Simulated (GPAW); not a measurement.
A user runs GPAW on Sc (P6_3/mmc, 4 atoms in the cell) and asks whether the run is sound. The aim is a self-consistent single point with DFT PBE, plane waves, GPAW PAW datasets PBE (gpaw-data 1.0.1).

Cell that was meant: a = 3.2999 Å, b = 3.2999 Å, c = 10.6173 Å, α = 90.00°, β = 90.00°, γ = 120.00°.

Part of the input:

```python
              cell=[[3.299851, 0.000000, 0.000000],
                    [-1.649925, 2.857754, 0.000000],
                    [0.000000, 0.000000, 10.617291]],
              positions=[[0.000000, 0.000000, 0.000000],
                         [0.000000, 0.000000, 0.500000],
                         [0.333333, 0.666667, 0.250000],
                         [0.666667, 0.333333, 0.750000]],
              pbc=True)

calc = GPAW(mode=PW(800),
```

The program printed (abridged):

```
Input parameters:
  convergence: {forces: 0.001}
  kpts: {gamma: True,
         size: (8, 8, 2)}
  maxiter: 120
  mode: {ecut: 800.0,
   [... lines left out ...]
   3 Sc     0.666667    0.333333    0.750000    ( 0.0000,  0.0000,  0.0000)

Unit cell:
           periodic     x           y           z      points  spacing
  1. axis:    yes    3.299851    0.000000    0.000000    24     0.1191
  2. axis:    yes   -1.649925    2.857754    0.000000    24     0.1191
  3. axis:    yes    0.000000    0.000000   10.617291    70     0.1517

  Lengths:   3.299851   3.299850  10.617291
  Angles:   90.000000  90.000000 119.999999

Effective grid spacing dv^(1/3) = 0.1354
     iter     time        total  log10-change:
                         energy   eigst   dens  force
iter:   1 --:--:--   104.422420
iter:   2 --:--:--   206.875259   +2.06  -0.45
iter:   3 --:--:--   598.021941   +1.96  -0.48
iter:   4 --:--:--   584.069600   +1.46  -0.86
iter:   5 --:--:--   612.978992   +0.86  -0.78
   [... 7 lines left out ...]
iter:  13 --:--:--   675.342352   -0.81  -1.56
iter:  14 --:--:--   675.439101   -0.87  -1.65
iter:  15 --:--:--   675.467737   -1.15  -1.80
iter:  16 --:--:--   675.476720   -1.77  -1.89
iter:  17 --:--:--   675.483968c  -1.55  -1.94
   [... lines left out ...]
iter:  32 --:--:--   675.572837c  -4.77  -3.78
iter:  33 --:--:--   675.572841c  -5.32  -4.18c
iter:  34 --:--:--   675.572836c  -5.79  -4.37c
iter:  35 --:--:--   675.572828c  -5.78  -4.45c
iter:  36 --:--:--   675.572832c  -6.05  -4.68c
iter:  37 --:--:--   675.572833c  -6.30  -4.75c
iter:  38 --:--:--   675.572832c  -6.77  -5.00c
iter:  39 --:--:--   675.572829c  -6.99  -5.07c
iter:  40 --:--:--   675.572830c  -7.26  -5.14c
iter:  41 --:--:--   675.572830c  -7.69c -5.15c
iter:  42 --:--:--   675.572829c  -7.85c -5.14c -2.42
iter:  43 --:--:--   675.572829c  -8.44c -5.17c -3.30c
Converged after 43 iterations.

Dipole moment: (-0.481027, -2.847787, -13.435512) |e|*Ang

Energy contributions relative to reference atoms: (reference = -83155.532482)

Kinetic:       +2581.761964
Potential:     -1642.308362
External:        +0.000000
XC:            -276.948110
Entropy (-ST):   -0.093869
Local:          +13.114271
SIC:             +0.000000
--------------------------
Free energy:   +675.525894
Extrapolated:  +675.572829

Showing only first 2 kpts
 Kpt  Band  Eigenvalues  Occupancy
  0    20     -0.75344    1.99999
  0    21     -0.50717    1.99989
  0    22      0.86665    0.03790
  0    23      1.87348    0.00000

  1    20     -0.75248    1.99999
  1    21     -0.51208    1.99989
  1    22      0.87072    0.03642
  1    23      1.87650    0.00000

   [... lines left out ...]
Fermi level: 0.47198
No gap
   [... lines left out ...]

Forces in eV/Ang:
  0 Sc -131.34357 -193.92390 -289.18261
  1 Sc -255.33435 -225.90827  151.24721
  2 Sc  -18.83833  473.63068 -240.06122
  3 Sc  405.51534  -53.79878  377.99686

Stress tensor:
    -2.701757    -1.238614    -1.715499
    -1.238614    -3.037811     0.348522
    -1.715499     0.348522    -2.987278
Stress (GPa, Voigt): [-432.8692 -486.711  -478.6147   55.8394 -274.8533 -198.4478]
```

Problem. Is this run sound? If not, what is wrong?

Solution. The run is not sound. The fault is this: fractional coordinates typed as Cartesian. Numbers meant as fractions of the cell vectors were read as lengths, or the reverse, so the atoms sit in the wrong places. To fix it, make label and numbers agree, by changing either. The run converged in 43 iterations without an error; against the sound input the free energy rises by 174 eV/atom, the pressure goes from -0.70 to 466.1 GPa and the largest force goes from 0.000 to 557.0 eV/Å.

An input that runs soundly differs in these lines (not the only fix; some lines may just follow from the change or write a value another way):
```diff
-              positions=[[0.000000, 0.000000, 0.000000],
-                         [0.000000, 0.000000, 0.500000],
-                         [0.333333, 0.666667, 0.250000],
-                         [0.666667, 0.333333, 0.750000]],
+              scaled_positions=[[0.000000, 0.000000, 0.000000],
+                                [0.000000, 0.000000, 0.500000],
+                                [0.333333, 0.666667, 0.250000],
+                                [0.666667, 0.333333, 0.750000]],
```

With that input, the run converged in 51 iterations: free energy E − TS (from the program's reference atoms) -18.7093 eV; Fermi level (on the code's own zero) 5.56 eV; pressure -0.70 GPa (DFT PBE, plane waves, GPAW PAW datasets PBE (gpaw-data 1.0.1)).

On the sound input: the starting cell was generated: these elements placed on a structure prototype, without a prior relaxation; it need not be a known phase or ordering of this composition.
